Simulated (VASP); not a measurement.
# ZnS: band gap against strain

ZnS (zinc blende, F-43m, 18.594 Å³/atom and stress up to 0.13 GPa in the relaxed cell, cube axes along x, y and z) under an equal strain ε along x and y, with z held. LDA in VASP (plane waves, PAW), 480 eV, 10×10×10 Γ-centred mesh, Gaussian smearing 0.05 eV; ions are relaxed, or left where forces stay under 0.02 eV/Å, within the symmetry of each cell. Against the start cell, which lies near the measured one, the relaxed cell differs by -6.1 % in volume; the values below rest on it. Gaps are the smallest on the run's k-mesh, which can miss an edge that lies off it, without spin-orbit coupling; in all rows the valence edge lies at Γ and the conduction edge at Γ.

Here s stands for strain and Eg for gap.

```csv
strain (%),gap (eV)
0.00,2.156
0.50,2.098
1.00,2.041
1.50,1.984
3.00,?
```

Question: Fit Eg against s with a straight line, and predict the withheld value at s = 3.00.

Answer: Means: s 0.75000, Eg 2.0697. About the means, the sum of products is -0.14325 and the sum of squares of s is 1.2500; the slope is their ratio. Least squares gives Eg = 2.1557 - 0.11460·s. Residuals (row less fit): 0.0003, -0.0004, -0.0001, 0.0002; standard error 0.0004 (degrees of freedom: 2). Over these rows the gap moves by -11.46 ± 0.03 eV per unit strain. At the withheld row, Eg = 2.1557 - 0.11460 × 3.0 = 1.8119 eV. The calculation gives 1.820 eV, 0.0081 eV above the prediction (2.4 % of the range of Eg in the table). The row lies outside the fitted rows, so this is an extrapolation. The scatter of the fitted rows lies at the last printed digit.

A polynomial of degree 2 through the 6 other runs of the series gives 1.820 there, so most of the miss is curvature that the fit leaves out. Rows are the converged runs of the series near zero and its far end; series whose fitted rows scatter by over a few per cent of the range, as at a crossing or softening among them, aren't shown in this form, nor equations of state whose B0' disagrees with the runs' pressures. Most that stay on the fit to the last digits aren't either.
